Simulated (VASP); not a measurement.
Li2S: energy against volume

Li2S (antifluorite, Fm-3m, 15.066 Å³/atom and stress up to 0.02 GPa in the relaxed cell, cube axes along x, y and z) under an equal strain ε along all three axes. PBEsol in VASP (plane waves, PAW), 600 eV, 10×10×10 Γ-centred mesh, Gaussian smearing 0.05 eV; ions are relaxed, or left where forces stay under 0.02 eV/Å, within the symmetry of each cell.

Here V stands for volume and E for E less E0, the energy of the cell relaxed by its stress. Pressures come from the computed stress, which carries a small Pulay term from the finite plane-wave basis: they lie slightly below -dE/dV and cross zero at a smaller volume than the minimum of the energies.

| volume (Å³/atom) | E less E0 (meV/atom) | pressure (GPa) |
|---|---|---|
| 13.7500 | ? | ? |
| 14.1797 | 8.45 | 2.88 |
| 14.3978 | 4.83 | 2.09 |
| 14.6182 | 2.25 | 1.34 |
| 14.8408 | 0.65 | 0.64 |
| 15.0656 | 0.00 | -0.02 |
| 15.2928 | 0.24 | -0.64 |
| 15.5221 | 1.35 | -1.21 |
| 15.7538 | 3.28 | -1.76 |
| 15.9878 | 6.02 | -2.27 |

Question: Using the third-order Birch-Murnaghan form, a cubic in V^(-2/3), estimate the missing E at V = 13.7500 from the other rows, showing the fit.

Answer: With u = V^(-2/3) - 0.164, the rows have u = 0.006695, 0.004967, 0.003265, 0.001588, -0.000063, -0.001691, -0.003294, -0.004873, -0.006430. Least squares gives E = 0.002 + 142.57·u + 167375·u² - 39546·u³. Residuals (row less fit): 0.003, -0.005, 0.000, 0.000, 0.006, 0.000, 0.000, -0.006, 0.004; standard error 0.005 (degrees of freedom: 5). Its minimum lies at u = -0.000426, so V0 = (0.163574)^(-3/2) = 15.12. There d²E/du² = 334900 and d³E/du³ = -237300, so B0 = (4/9) × 15.12^(-7/3) × 334900 × 0.160218 = 42.2 GPa (the last factor turns the table's units into GPa), and B0' = 4 + (2/3) × 0.163574 × (-237300)/334900 = 3.9. B0' rests on the cubic coefficient alone and has a standard error of 0.1 from these residuals. At the withheld row, u = 0.010233, so E = 0.002 + 142.57 × 0.010233 + 167375 × 0.010233² - 39546 × 0.010233³ = 18.945 meV/atom. The calculation gives 18.95 meV/atom, which the fit meets to the printed digits. The row lies outside the fitted rows, so this is an extrapolation. The scatter of the fitted rows lies at the last printed digit.

Other structures, which can take over under pressure, weren't tried. The same form fitted to the pressure column gives B0' = 3.9; series where the two differ by over 0.4 aren't shown. Rows are the converged runs of the series near zero and its far end, less any whose ions stayed unrelaxed beside relaxed ones; series whose fitted rows scatter by over a few per cent of the range, as at a crossing or softening among them, aren't shown in this form.
